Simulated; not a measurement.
Short convergence ladders for Ni3Al (P4mm, 4 atoms in the cell)

```yaml
crystal:
  lattice:
    - [3.58785, 0.00000, 0.00000]
    - [0.00000, 3.58785, 0.00000]
    - [0.00000, 0.00000, 3.58785]
  atoms:
    - { symbol: Al, position: [0.00000, 0.00000, 0.01394] }
    - { symbol: Ni, position: [0.00000, 0.50000, 0.50000], spin: 0.5 }
    - { symbol: Ni, position: [0.50000, 0.00000, 0.50000], spin: 0.5 }
    - { symbol: Ni, position: [0.50000, 0.50000, 0.00000], spin: 0.5 }
```
(The spins are starting values, not results.)

Base method: PBE (plane waves, PAW).

Base settings: basis.ecutwfc = 30.9 Ry; kpoints.mp_grid.grid = 7 7 7; hamiltonian.xc = pbe; hamiltonian.pseudopotentials = {kind: paw} (the program's default PAW files); magnetization.spin_polarized = true; scf.occupations.method = gaussian; scf.occupations.width = 0.0073 Ry.

The count of work is k-points × plane waves × bands × iterations; it is no time. Core times come from one kind of shared machine, to one figure; runs under 30 s give none.

**The cutoff for other potential files**

Level: DFT, PBE, plane waves, harder PAW files (source: dft).

In this ladder: hamiltonian.pseudopotentials = {kind: paw, source: dft}.

The second cell is the first with its lattice scaled by 0.98.

The mesh stays at the base's, so the ladder's end is converged at best in this setting alone.

The first pressure column holds the program's estimate of the finite-basis (Pulay) stress, which hides part of the cutoff error; the other is without it.

Only quantities that move along the ladder and can be compared are tabulated.

| basis.ecutwfc | free energy less the last step's (meV/atom) | energy of the compressed cell less the first (meV/atom) | pressure (GPa) | pressure without the Pulay estimate (GPa) | largest difference of a force vector from the last step's (eV/Å) | count of work / last | core time / last (rough) |
|---|---|---|---|---|---|---|---|
| 30.5 Ry | 7924.31 | -18.30 | -3.38 | -566.78 | 0.175 | 0.11 | – |
| 37.1 Ry | 1420.69 | 13.76 | -3.19 | -131.50 | 0.035 | 0.15 | 0.2 |
| 47.4 Ry | 77.78 | 10.30 | -3.01 | -13.72 | 0.003 | 0.21 | 0.3 |
| 57.3 Ry | 2.24 | 10.62 | -3.03 | -3.46 | 0.000 | 0.28 | 0.4 |
| 67.6 Ry | 0.40 | 10.56 | -3.03 | -3.04 | 0.000 | 0.36 | 0.4 |
| 81.2 Ry | 0.26 | 10.55 | -3.03 | -3.04 | 0.000 | 0.47 | 0.5 |
| 101.4 Ry | 0.12 | 10.55 | -3.04 | -3.04 | 0.000 | 0.66 | 0.7 |
| 135.2 Ry | 0.00 | 10.55 | -3.04 | -3.04 | 0.000 | 1.0 | 1 |

Coarsest basis.ecutwfc that holds the energy of the compressed cell less the first within 0.2 meV/atom of the last step, with all finer ones: 57.3 Ry, at 0.28 of the last step's count of work and about 0.4 of the last step's time; the step before is off by 0.25 meV/atom.

Coarsest basis.ecutwfc that holds the pressure within 0.1 GPa of the last step, with all finer ones: 47.4 Ry, at 0.21 of the last step's count of work and about 0.3 of the last step's time; the step before is off by 0.15 GPa.

Coarsest basis.ecutwfc that holds the pressure without the Pulay estimate within 0.5 GPa of the last step, with all finer ones: 57.3 Ry, at 0.28 of the last step's count of work and about 0.4 of the last step's time; the step before is off by 11 GPa.

The energy difference between the two cells stays within 1 meV/atom of the last step's from 47.4 Ry on, the total only from 67.6 Ry on: much of the error is common to both cells and cancels.

At the lowest cutoff the pressure without the Pulay estimate lies 564 GPa under the last step's, the usual sign of Pulay stress in an incomplete plane-wave basis.

**The density cutoff**

The second cell is the first with its lattice scaled by 0.98.

The mesh stays at the base's, so the ladder's end is converged at best in this setting alone.

Only quantities that move along the ladder and can be compared are tabulated.

| basis.ecutrho_ratio | free energy less the last step's (meV/atom) | energy of the compressed cell less the first (meV/atom) | pressure (GPa) |
|---|---|---|---|
| 2 | -7.49 | 13.08 | -2.28 |
| 3 | -0.09 | 10.71 | -2.99 |
| 4 | 0.00 | 10.74 | -3.00 |
| 5 | 0.00 | 10.74 | -3.00 |
| 6 | 0.00 | 10.74 | -3.00 |
| 8 | 0.00 | 10.74 | -3.00 |
| 10 | 0.00 | 10.74 | -3.00 |
| 12 | 0.00 | 10.74 | -3.00 |
| 16 | 0.00 | 10.74 | -3.00 |

Coarsest basis.ecutrho_ratio that holds the pressure within 0.1 GPa of the last step, with all finer ones: 3; the step before is off by 0.72 GPa.

Coarsest basis.ecutrho_ratio that holds the free energy within 0.5 meV/atom of the last step, with all finer ones: 3; the step before is off by 7.5 meV/atom.

Coarsest basis.ecutrho_ratio that holds the energy of the compressed cell less the first within 0.2 meV/atom of the last step, with all finer ones: 3; the step before is off by 2.3 meV/atom.

On the base run: the starting cell has typed, rounded lattice constants, without a prior relaxation at this level. Its lattice was rescaled by up to half a per cent. One atom was moved a little off its site on purpose. The magnetic order is the one reached from the typed start; others were not searched systematically.

Keys are those of the program.
